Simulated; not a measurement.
A self-consistent single point of Ta3Re (I4mm, 4 atoms in the cell) with the unnamed code.

Method of the run: PBEsol, default PAW files made with PBE (plane waves; the unnamed code).

The change in words: lattice scaled by 0.98; kpoints.mp_grid.grid: 9 9 9 → 7 7 7; scf.occupations.width: 0.1 eV → 0.05 eV. Reference geometry:
```
Ta3Re
1.0
    0.00000     3.25370     3.25370
    3.25370     0.00000     3.25370
    3.25370     3.25370     0.00000
Ta Re
3 1
Direct
  0.25000   0.25000   0.25000
  0.75000   0.75000   0.75000
  0.50768   0.50768   0.49232
  0.00000   0.00000   0.00000
```

Reference input (self-consistent single point, DFT, PBEsol, plane waves, default PAW files made with PBE): basis.ecutwfc = 420 eV; kpoints.mp_grid.grid = 9 9 9; hamiltonian.xc = pbesol; hamiltonian.pseudopotentials = {kind: paw} (the program's default PAW files); scf.occupations.method = fermi_dirac; scf.occupations.width = 0.1 eV. This run's input differs from it in these lines:

Unnamed-code input:
```diff
@@ -3,5 +3,5 @@
   lattice:
-    - [0.000000, 3.253703, 3.253703]
-    - [3.253703, 0.000000, 3.253703]
-    - [3.253703, 3.253703, 0.000000]
+    - [0.000000, 3.188629, 3.188629]
+    - [3.188629, 0.000000, 3.188629]
+    - [3.188629, 3.188629, 0.000000]
   atoms:
@@ -14,3 +14,3 @@
 kpoints:
-  mp_grid: { grid: [9, 9, 9] }
+  mp_grid: { grid: [7, 7, 7] }
 hamiltonian:
@@ -19,3 +19,3 @@
 scf:
-  occupations: { method: fermi_dirac, width: 0.1 }
+  occupations: { method: fermi_dirac, width: 0.05 }
 output:
```

Output (repeated stretches shortened):

```
SCF iter   1: F=—  HF=-40157.601757 eV  |F-HF|=—  |Δ(HF+E_count)|=         —  Δρ=8.54e-3  dr2=9.76e-2  ethr=1.77e-3  ⟨swp⟩=4.8  Hψ=4671  notcnv=0  defer=15
all-band conjugate gradients solve this SCF's bands
preconditioner: auto → Kerker (q_TF=auto, 2.646 Å⁻¹)
SCF iter   2: F=—  HF=-40157.591726 eV  |F-HF|=—  |Δ(HF+E_count)|=   1.00e-2  Δρ=4.46e-3  dr2=2.63e-2  ethr=1.81e-4  ⟨swp⟩=1.1  Hψ=1645  notcnv=0  defer=18
SCF iter   3: F=—  HF=-40157.587441 eV  |F-HF|=—  |Δ(HF+E_count)|=   4.29e-3  Δρ=5.00e-4  dr2=1.75e-4  ethr=4.86e-5  ⟨swp⟩=2.0  Hψ=1554  notcnv=0  defer=18
SCF iter   4: F=—  HF=-40157.587387 eV  |F-HF|=—  |Δ(HF+E_count)|=   5.44e-5  Δρ=4.56e-5  dr2=9.61e-7  ethr=3.24e-7  ⟨swp⟩=2.1  Hψ=1810  notcnv=0  defer=18
SCF iter   5: F=—  HF=-40157.587392 eV  |F-HF|=—  |Δ(HF+E_count)|=   5.48e-6  Δρ=1.20e-5  dr2=5.97e-8  ethr=1.78e-9  ⟨swp⟩=2.0  Hψ=1982  notcnv=0  defer=19
SCF iter   6: F=-40157.587392 eV  HF=-40157.587392 eV  |F-HF|=9.46e-10  |Δ(HF+E_count)|=   3.81e-9  Δρ=2.15e-6  dr2=2.26e-9  ethr=1.11e-10  ⟨swp⟩=6.2  Hψ=5496  notcnv=0
SCF 1 converged in 6 iterations: F = -40157.587392 eV  dr2 = 2.26e-9
Free energy (F): -40157.587392 eV
Internal energy: -40157.563951 eV  (E = F + TS)
E sigma→0 (E₀):  -40157.575672 eV
Entropy (-TS):   -0.023441 eV (-5.860 meV/atom)
Fermi energy:    20.983728 eV
--- Forces (eV/Å), atoms counted from 1 ---
  atom   1  Ta     0.00000000    -0.00000000     0.34928931
  atom   2  Ta     0.00000000     0.00000000     0.34928931
  atom   3  Ta     0.00000000     0.00000000    -0.88115033
  atom   4  Re     0.00000000     0.00000000     0.18257493
--- Stress (GPa, compression-positive) ---
        6.669306       0.000000      -0.000000
        0.000000       6.669306       0.000000
       -0.000000       0.000000       6.596920
  P = ⅓ Tr σ = 6.6452 GPa (66.452 kbar)
  The stress holds the Pulay correction. Without it, at fixed plane waves, as pw.x and ABINIT print it: P = 6.5619 GPa
```

The run converged in 6 iterations. Against the reference run the free energy is nearly the same (within 1 meV/atom), but only by cancellation, since the two smearing widths differ: the energy extrapolated to zero smearing goes from -40157.537 to -40157.576 eV. The pressure goes from -8.12 to 6.65 GPa and the largest force goes from 0.710 to 0.881 eV/Å.

The starting cell comes from a database of computed structures (which also holds hypothetical and non-ambient phases and stackings), without a prior relaxation at this level. Its lattice was rescaled by up to half a per cent. One atom was moved a little off its site on purpose. For this run, on top of that: lattice scaled by 0.98. Spin polarisation is off. With a pressure of about 7 GPa the cell is away from its equilibrium volume at this level. The unnamed code's pressure includes its estimate of the finite-basis (Pulay) stress.
